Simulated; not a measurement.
Consider BeS in the zinc blende structure (space group F-43m, No. 216; a = 4.876 Å). Axes: x, y, z lie along the cube axes.

Method: PBE/PAW, scalar-relativistic without spin-orbit coupling, earlier PAW set.

Before the change:

| Quantity | Value |
|---|---|
| Band gap | 3.15 eV |
| Smallest direct gap | 5.61 eV |
| Pressure | 0.00 GPa |

The change: uniaxial strain ε_zz = −3.61 %, all other strain components held at zero, atoms relaxed at fixed cell.

Question: Predict the new energy relative to the base.

Answer: The energy rises by 9.5 meV/atom.

Question: Predict the new band gap.

Answer: The band gap falls by 0.394 eV to 2.75 eV.

Question: What does the calculation give for the smallest direct gap after the change?

Answer: The smallest direct gap shrinks by 0.118 eV to 5.50 eV.

Question: Estimate the effect on the pressure.

Answer: The pressure (mean of the normal stresses, compression positive) goes from zero to 3.65 GPa.

Stability against distortions was not tested.
